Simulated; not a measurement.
A computed series for AlN: alloy series

The parent structure is AlN in the wurtzite structure (space group P6_3mc, No. 186).

```
CELL_PARAMETERS angstrom
      3.11361     0.00000     0.00000
     -1.55681     2.69647     0.00000
      0.00000     0.00000     4.98319
ATOMIC_POSITIONS crystal
  Al 0.33333 0.66667 0.99641
  Al 0.66667 0.33333 0.49641
  N  0.33333 0.66667 0.37839
  N  0.66667 0.33333 0.87839
```

The other end (x = 1) is AlAs in the wurtzite structure (space group P6_3mc, No. 186; a model cell, its experimental status unchecked): 22.83 Å³/atom, gap 1.64 eV; this end may not be an ambient phase.

As replaces a fraction x of N; each row is one arrangement (x, atoms in the cell, starting space group or random), fully relaxed.

Calculations: PBEsol, without spin-orbit coupling, earlier PAW set.

Notes on the quantities. deviation of the volume from the linear: Vegard-type) interpolation; mixing energy: to 0.01 eV only: unlike meshes or grids; against an end that may be hypothetical.

```tsv
change	deviation of the volume from the linear	mixing energy	band gap
base	–	–	4.10 eV
x(As) = 0.333, 12 atoms, P31m	___	___	___
x(As) = 0.5, 12 atoms, Cm	-8.4 %	+0.37 eV/atom	zero
x(As) = 0.667, 12 atoms, P3m1	-2.3 %	+0.34 eV/atom	zero
x(As) = 0.75, 8 atoms, Cm	-3.8 %	+0.25 eV/atom	0.07 eV
x(As) = 0.833, 12 atoms, Cm	-2.6 %	+0.16 eV/atom	zero
```

**Question.** Fill in the withheld entries from the trend.

**Answer.** 
- x(As) = 0.333, 12 atoms, P31m, deviation of the volume from the linear: -5.5 %
- x(As) = 0.333, 12 atoms, P31m, mixing energy: +0.310 eV/atom
- x(As) = 0.333, 12 atoms, P31m, band gap: 0.51 eV

Each cell is one ordered arrangement of few atoms, which overstates ordering effects compared with a random alloy. No phonon test of stability was made. All final runs are without spin polarisation. This is not the structure that AlAs has at room temperature and ambient pressure. A zero or small gap of Al2AsN, Al3As2N, Al4As3N and Al6As5N can be the functional's error rather than a property of the material.
